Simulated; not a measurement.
Subject: the energy of configuration A over configuration B. The value is E(A) − E(B).

Cell A: a slab of Pt (fcc, Fm-3m) cut along (111), 48 atoms, rectangular cell of 4.81 × 8.34 Å (40.1 Å²), symmetry P1 within 0.02 Å, 14.3 Å thick under 16 Å of vacuum, in-plane vectors held at the crystal's; planes from bottom to top: Pt6 × 4 | H6O4 | H2 | H6O4 | H2, its two faces unlike (dipole correction applied); added, foreign or displaced atoms, above the top plane: two times H2O with no bond to the solid, its nearest contact O···Pt 3.14 Å; two times H2O with no bond to the solid, its shortest O···Pt distance 6.45 Å; two times H2O with no bond to the solid, its shortest O···Pt distance 3.06 Å; two times H2O with no bond to the solid, its nearest contact O···Pt 5.96 Å; spin state with PBE: run without spin, k-point mesh 8×5×1.
```yaml
crystal:
  lattice:
    - [4.81347, 0.00000, 0.00000]
    - [0.00000, 8.33717, 0.00000]
    - [0.00000, 0.00000, 30.69257]
  atoms:
    - { symbol: Pt, position: [0.89368, 0.24339, 0.26141] }
    - { symbol: Pt, position: [0.22797, 0.57639, 0.33614] }
    - { symbol: Pt, position: [0.56248, 0.90930, 0.40959] }
    - { symbol: Pt, position: [0.89777, 0.24124, 0.48405] }
    - { symbol: Pt, position: [0.89357, 0.91005, 0.26145] }
    - { symbol: Pt, position: [0.22814, 0.24303, 0.33616] }
    - { symbol: Pt, position: [0.56307, 0.57569, 0.40953] }
    - { symbol: Pt, position: [0.89756, 0.90840, 0.48437] }
    - { symbol: Pt, position: [0.89363, 0.57682, 0.26134] }
    - { symbol: Pt, position: [0.22819, 0.90974, 0.33612] }
    - { symbol: Pt, position: [0.56244, 0.24229, 0.40957] }
    - { symbol: Pt, position: [0.89761, 0.57471, 0.48461] }
    - { symbol: Pt, position: [0.39363, 0.07682, 0.26134] }
    - { symbol: Pt, position: [0.72819, 0.40974, 0.33612] }
    - { symbol: Pt, position: [0.06244, 0.74229, 0.40957] }
    - { symbol: Pt, position: [0.39761, 0.07471, 0.48461] }
    - { symbol: Pt, position: [0.39368, 0.74339, 0.26141] }
    - { symbol: Pt, position: [0.72797, 0.07639, 0.33614] }
    - { symbol: Pt, position: [0.06248, 0.40930, 0.40959] }
    - { symbol: Pt, position: [0.39777, 0.74124, 0.48405] }
    - { symbol: Pt, position: [0.39357, 0.41005, 0.26145] }
    - { symbol: Pt, position: [0.72814, 0.74303, 0.33616] }
    - { symbol: Pt, position: [0.06307, 0.07569, 0.40953] }
    - { symbol: Pt, position: [0.39756, 0.40840, 0.48437] }
    - { symbol: H, position: [0.41273, 0.78146, 0.61669] }
    - { symbol: H, position: [0.98322, 0.55237, 0.72564] }
    - { symbol: H, position: [0.37690, 0.90709, 0.57935] }
    - { symbol: H, position: [0.99472, 0.44440, 0.68487] }
    - { symbol: H, position: [0.04836, 0.68156, 0.57879] }
    - { symbol: H, position: [0.32430, 0.66757, 0.68160] }
    - { symbol: H, position: [0.71956, 0.68020, 0.57524] }
    - { symbol: H, position: [0.65351, 0.67155, 0.67650] }
    - { symbol: H, position: [0.91273, 0.28146, 0.61669] }
    - { symbol: H, position: [0.48322, 0.05237, 0.72564] }
    - { symbol: H, position: [0.87690, 0.40709, 0.57935] }
    - { symbol: H, position: [0.49472, 0.94440, 0.68487] }
    - { symbol: H, position: [0.54836, 0.18156, 0.57879] }
    - { symbol: H, position: [0.82430, 0.16757, 0.68160] }
    - { symbol: H, position: [0.21956, 0.18020, 0.57524] }
    - { symbol: H, position: [0.15351, 0.17155, 0.67650] }
    - { symbol: O, position: [0.37677, 0.78955, 0.58536] }
    - { symbol: O, position: [0.99656, 0.55935, 0.69416] }
    - { symbol: O, position: [0.88124, 0.61469, 0.58369] }
    - { symbol: O, position: [0.48602, 0.73915, 0.67775] }
    - { symbol: O, position: [0.87677, 0.28955, 0.58536] }
    - { symbol: O, position: [0.49656, 0.05935, 0.69416] }
    - { symbol: O, position: [0.38124, 0.11469, 0.58369] }
    - { symbol: O, position: [0.98602, 0.23915, 0.67775] }
```

Cell B: a slab of Pt (fcc, Fm-3m) cut along (111), 48 atoms, rectangular cell of 4.81 × 8.34 Å (40.1 Å²), symmetry P1 within 0.02 Å, 13.6 Å thick under 17 Å of vacuum, in-plane vectors held at the crystal's; planes from bottom to top: Pt6 × 4 | H2 | H6O4 | H2 | H6O4, its two faces unlike (dipole correction applied); added, foreign or displaced atoms, above the top plane: two times H2O with no bond to the solid, its shortest O···Pt distance 6.68 Å; two times H2O with no bond to the solid, its nearest contact H···Pt 2.63 Å; two times H2O with no bond to the solid, its shortest O···Pt distance 6.85 Å; two times H2O with no bond to the solid, its shortest O···Pt distance 3.96 Å; spin state with PBE: run without spin, k-point mesh 8×5×1.
```
Pt3H2O
1.0
    4.81347     0.00000     0.00000
    0.00000     8.33717     0.00000
    0.00000     0.00000    30.69257
Pt H O
24 16 8
Direct
  0.82541   0.16666   0.26810
  0.15890   0.50008   0.34283
  0.49228   0.83341   0.41622
  0.82680   0.16681   0.49111
  0.82533   0.83333   0.26811
  0.15907   0.16667   0.34284
  0.49227   0.50006   0.41624
  0.82515   0.83395   0.49109
  0.82536   0.50000   0.26810
  0.15892   0.83330   0.34283
  0.49233   0.16673   0.41640
  0.82517   0.49962   0.49109
  0.32536   0.00000   0.26810
  0.65892   0.33330   0.34283
  0.99233   0.66673   0.41640
  0.32517   0.99962   0.49109
  0.32541   0.66666   0.26810
  0.65890   0.00008   0.34283
  0.99228   0.33341   0.41622
  0.32680   0.66681   0.49111
  0.32533   0.33333   0.26811
  0.65907   0.66667   0.34284
  0.99227   0.00006   0.41624
  0.32515   0.33395   0.49109
  0.50548   0.84543   0.67099
  0.01086   0.64734   0.56106
  0.50265   0.96791   0.70920
  0.01349   0.53394   0.60121
  0.16862   0.74506   0.71162
  0.34687   0.75702   0.60488
  0.83689   0.74506   0.71185
  0.67765   0.75670   0.60539
  0.00548   0.34543   0.67099
  0.51086   0.14734   0.56106
  0.00265   0.46791   0.70920
  0.51349   0.03394   0.60121
  0.66862   0.24506   0.71162
  0.84687   0.25702   0.60488
  0.33689   0.24506   0.71185
  0.17765   0.25670   0.60539
  0.50279   0.85058   0.70303
  0.01288   0.64979   0.59304
  0.00265   0.67611   0.70852
  0.51217   0.82446   0.61040
  0.00279   0.35058   0.70303
  0.51288   0.14979   0.59304
  0.50265   0.17611   0.70852
  0.01217   0.32446   0.61040
```

Computed with an electronic-structure code (plane waves, PAW), the program's default PAW set, cutoff 420 eV, 500 eV for r2SCAN. The structures are at rest with PBE+D3(BJ), within the held lattices; other levels are single points on them. Neutral cells; Fermi-Dirac smearing of at most 0.10 eV in the solids, energies taken to zero width. The lattices are those relaxed with PBE+D3(BJ), so at other levels the solids can be strained, which adds to the spread. Larger cells are relaxed from a start prepared with the learned potential CHGNet, on a coarser mesh till forces fall under 0.03 eV/Å, which some starts already meet. A dispersion term (D3(BJ), or D4 for r2SCAN) was computed beside these levels and is taken off wherever the name lacks it. No zero-point or thermal terms. The structures are the rest points that the relaxations reached, not proven lowest. Spin-orbit coupling is left out. Values are for these cell sizes.

### Question
Estimate the value that PBE+D3(BJ) returns for this input.

### Answer
0.14 eV for A less B, so B lies lower.

### Question
How does the value move with the functional?

### Answer
| Functional | value (eV) | less PBE+D3(BJ) |
|---|---|---|
| PBE | 0.21 | 0.07 |
| r2SCAN | 0.00 | -0.14 |
| r2SCAN+D4 | -0.04 | -0.18 |

The levels shown span 0.25 eV, from r2SCAN+D4 (-0.04) to PBE (0.21).

The program is a code for electronic structure.
